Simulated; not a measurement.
Starting structure for F on the unreconstructed (101) (indexed on the two-atom tetragonal cell) surface of TiAl (top plane Al + Ti), one in a 1x1 cell, started at the site 'hollow Al-Ti-Ti over Al at depth 2.4 Å'.

```yaml
crystal:
  lattice:
    - [2.82550, 0.00000, 0.00000]
    - [0.00000, 4.95231, 0.00000]
    - [0.00000, 0.00000, 26.00000]
  atoms:
    - { symbol: Al, position: [0.00000, 0.66085, 0.36361] }
    - { symbol: Ti, position: [0.50000, 0.16285, 0.36891] }
    - { symbol: Al, position: [0.00000, 0.34787, 0.45491] }
    - { symbol: Ti, position: [0.50000, 0.84801, 0.45596] }
    - { symbol: Al, position: [0.00000, 0.02454, 0.54509] }
    - { symbol: Ti, position: [0.50000, 0.52440, 0.54404] }
    - { symbol: Al, position: [0.00000, 0.71156, 0.63639] }
    - { symbol: Ti, position: [0.50000, 0.20957, 0.63109] }
    - { symbol: F, position: [0.00000, 0.04227, 0.68947] }
```

Method: PBE (plane waves to 420 eV, PAW).

Slab: 9 atoms, 7.1 Å thick at the start under the adsorbate (thin: gaps and levels are the slab's own); k 10x6x1, smearing 0.1 eV, dipole-corrected; 4 atoms held, the rest relaxed; held to the start's symmetry, so lower structures may exist; no spin, no spin-orbit, no U, no dispersion correction.

Problem. Relax this start: what structure results, and what is the energy change?

Solution. the energy falls by 0.36 eV. Largest moves (Å, atoms counted from 1):

```csv
atom,Δx,Δy,Δz
F9,0.00,-0.49,-0.31
Al7,0.00,-0.37,-0.06
Ti8,0.00,-0.12,0.05
Ti6,0.00,0.01,0.02
```

Path of the relaxation:

```tsv
step	E − E_final (eV)	largest force component (eV/Å)
1	0.361	1.195
2	0.132	0.773
3	0.042	0.345
4	0.008	0.335
5	0.002	0.147
6	0.000	0.024
7	0.000	0.024
```
